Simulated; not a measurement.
PbTiO3 under a change: Pb vacancy, symmetric start

The reference is a 10-atom supercell of PbTiO₃ (space group P4mm, No. 99; a = 3.838 Å, c = 4.785 Å) at its relaxed geometry.

Perturbation: one Pb atom is removed, atoms relaxed at fixed cell.

Calculations: PBE/PAW, without spin-orbit coupling, earlier PAW set. Settings: 6×6×6 k-points, 0.01 eV Fermi–Dirac smearing.

| quantity | base | changed | shift |
|---|---|---|---|
| pressure | 0.0 GPa | -4.0 GPa | -4.0 GPa |
| energy gained by relaxation | – | 0.07 eV | – |
| largest displacement of a host atom from its site in the perfect cell | – | 0.07 Å | – |

Final structure:

```yaml
crystal:
  lattice:
    - [3.83823, -3.83823, 0.00000]
    - [0.00000, 3.83823, -4.78543]
    - [0.00000, 3.83823, 4.78543]
  atoms:
    - { symbol: Ti, position: [0.50000, 0.26091, 0.73909] }
    - { symbol: Ti, position: [0.50000, 0.76091, 0.23909] }
    - { symbol: Pb, position: [0.00000, 0.48301, 0.51699] }
    - { symbol: O, position: [0.50000, 0.08026, 0.91974] }
    - { symbol: O, position: [0.50000, 0.58026, 0.41974] }
    - { symbol: O, position: [0.51312, 0.06875, 0.44437] }
    - { symbol: O, position: [0.48688, 0.55563, 0.93125] }
    - { symbol: O, position: [0.00000, 0.06875, 0.44437] }
    - { symbol: O, position: [0.00000, 0.55563, 0.93125] }
```

The magnetic state is the one reached from the starting moments; the real material's order can differ, and small cells can't hold many antiferromagnetic ones. The cell is small, so the values are those of an ordered compound at a high defect concentration; dilute-limit values will differ. A case with no gap was solved on a k-mesh chosen for an insulator, which is coarse for it. The defect started on the symmetric site and kept its symmetry, so it may sit on a saddle. No Hubbard U is applied, and correlation can decide whether such a compound is a metal. Spin-polarised in the final run: Pb vacancy; the other runs are not. The defect cell is spin-polarised and ends with 1.6 μB, a fractional moment that hangs on the mesh and smearing.
